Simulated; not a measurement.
**Habitual settings against a tight run: KMgF3 (P1, 5 atoms in the cell)**

Self-consistent single point.

```xyz
5
Lattice="3.9785 0.0000 0.0000 0.0000 3.9785 0.0000 0.0000 0.0000 3.9785" Properties=species:S:1:pos:R:3 pbc="T T T"
K      1.9834     1.9844     1.9860
Mg     0.0139     0.0055    -0.0346
F     -0.0149     1.9896    -0.0159
F      1.9917    -0.0056     0.0281
F      0.0043     0.0045     2.0148
```

Level of theory: PBEsol, default PAW files made with PBE (plane waves).

Base settings: basis.ecutwfc = 420 eV; kpoints.mp_grid.grid = 6 6 6; hamiltonian.xc = pbesol; hamiltonian.pseudopotentials = {kind: paw} (the program's default PAW files); scf.occupations.method = fixed.

Tight run (finer mesh or higher cutoff; not a proven limit): basis.ecutwfc: 420 eV → 590 eV; kpoints.mp_grid.grid: 6 6 6 → 9 9 9; scf.convergence.dr2_threshold: default (1e-07 eV) → 1e-09 eV. It gave top of the valence band (on the code's own zero) 2.78 eV; gap on the k-point mesh 7.20 eV; pressure 0.88 GPa; largest force (vector length) 0.530 eV/Å.

Quick runs, as changes from the base:
- A: the base itself
- B: basis.ecutwfc: 420 eV → 250 eV; kpoints.mp_grid.grid: 6 6 6 → 3 3 3
- C: basis.ecutwfc: 420 eV → 210 eV; kpoints.mp_grid.grid: 6 6 6 → 8 8 8
- D: basis.ecutwfc: 420 eV → 295 eV; kpoints.mp_grid.grid: 6 6 6 → 4 4 4; scf.occupations.method: fixed → methfessel_paxton; scf.occupations.width: default → 0.136 eV; scf.convergence.dr2_threshold: default (1e-07 eV) → 0.0001 eV
- E: basis.ecutwfc: 420 eV → 210 eV; kpoints.mp_grid.grid: 6 6 6 → 4 4 4; scf.occupations.method: fixed → fermi_dirac; kpoints.mp_grid.shift: default → 0.5 0.5 0.5; scf.occupations.width: default → 0.272 eV
- F: basis.ecutwfc: 420 eV → 335 eV
- G: kpoints.mp_grid.grid: 6 6 6 → 4 4 4; hamiltonian.xc: pbesol → b3lyp [B3LYP]
- H: kpoints.mp_grid.grid: 6 6 6 → 2 2 2; hamiltonian.xc: pbesol → hse06 [HSE06]

Dashes: energy of G, H, another energy zero; count of G, H, another kind of functional, whose work the count does not hold.

Gaps are read on each run's own mesh, which may miss the band edges.

† marks runs with another functional, U, potentials or spin treatment: their distance from the tight run is not a convergence error alone.

The count of work is k-points × plane waves × bands × iterations; it is no time. 

Pressures in the table are the program's without its Pulay estimate, at a fixed set of plane waves; the tight run's value above holds the estimate.

The starting cell comes from a database of computed structures (which also holds hypothetical and non-ambient phases and stackings), without a prior relaxation at this level. Its atoms were displaced at random from the sites of space group no. 221.

| run | energy less tight (meV/atom) | pressure less tight (GPa) | largest miss in a force vector (eV/Å) | gap on the mesh less tight (eV) | count of work / tight |
|---|---|---|---|---|---|
| A | 3.2 | -0.57 | 0.001 | -0.020 | 0.12 |
| B | 1776.1 | -107.67 | 0.110 | 0.164 | 0.0083 |
| C | 5255.3 | -249.46 | 0.129 | -0.298 | 0.12 |
| D | 487.6 | -38.13 | 0.031 | -0.059 | 0.019 |
| E | 5283.3 | -250.55 | 0.117 | 0.795 | 0.018 |
| F | 125.3 | -12.60 | 0.002 | -0.019 | 0.10 |
| G† | – | 1.52 | 0.015 | 2.669 | – |
| H† | – | 0.64 | 0.021 | 2.416 | – |

Among the runs at the tight run's level, the energy misses run from 3.2 to 5283.3 meV/atom.

Keys are those of the program.
